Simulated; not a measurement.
**Worked sum: reaction energy**

We look at the reaction energy. Reaction: KFe2(CN)6 (F-43m) + Rb (bcc) → RbFe2(CN)6 (F-43m) + K (bcc). The sign is products less reactants.

RbFe2(CN)6 (F-43m), 15 atoms in the cell; this is a structure built by hand that this text hasn't matched to a measured one; spin state with PBE: net moment 5.0 μB a cell. Conventional cell: a = b = c = 10.273 Å, α = β = γ = 90.00°.

KFe2(CN)6 (F-43m), 15 atoms in the cell; this is a structure built by hand that this text hasn't matched to a measured one; spin state with PBE: net moment 5.0 μB a cell. Conventional cell: a = b = c = 10.2634 Å, α = β = γ = 90.00°.

Method: PAW, neutral cells at 0 K with nuclei at rest, on structures from PBE. The program runs with its default PAW set. A dispersion term (D3(BJ), or D4 for r2SCAN) was computed beside these levels and is taken off wherever the name lacks it. No Hubbard U is applied. No search over spin orders was made beyond those shown. Where moments are parallel, another order may lie lower.

Total energies of the cells in eV, at zero smearing width. They compare only within one column; the weights balance every element.

| cell | atoms | weight | PBE |
|---|---|---|---|
| RbFe2(CN)6 (F-43m) | 15 | +1 | -16036.42092 |
| K (bcc) | 1 | +1 | -1537.78405 |
| KFe2(CN)6 (F-43m) | 15 | −1 | -14306.65763 |
| Rb (bcc) | 1 | −1 | -3267.34951 |

PBE: (-16036.42092) + (-1537.78405) − (-14306.65763) − (-3267.34951) = -0.198 eV.

What follows from the PBE value: Per mole of the reaction as written, -0.198 eV × 96.485 = -19.1 kJ.
